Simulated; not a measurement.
Structures of equal composition on the (100) surface of rock-salt TiC: a layer of Ag, one atom over each C; a layer of Ag, one atom over each Ti. The slabs share one bottom face, and each structure is named by its start. These are constructed structures in small cells; real faces may alloy, dewet or reconstruct in larger ones, and not all known structures of the face are among them. Slabs of about 13 Å with all that they carry, Fermi-Dirac smearing of 0.1 eV. Bottom of the slabs: a bare face, its two planes held. Relaxed from the named starts with such symmetry as they have, on meshes of like density; energies extrapolated to zero smearing; no spin-orbit coupling, no U. Spin-polarised runs, if any, are marked in brackets, and their order is one that fits the cell; the others ran without spin.

Host crystal: rock-salt TiC, a metal or without a clear band gap (PBE).

Method: PBE (plane waves to 420 eV, PAW).

Task: Put the candidates in order of energy per 1x1 cell, lowest first, for PBE.

Result: a layer of Ag, one atom over each C (0.000 eV), a layer of Ag, one atom over each Ti (0.465 eV)
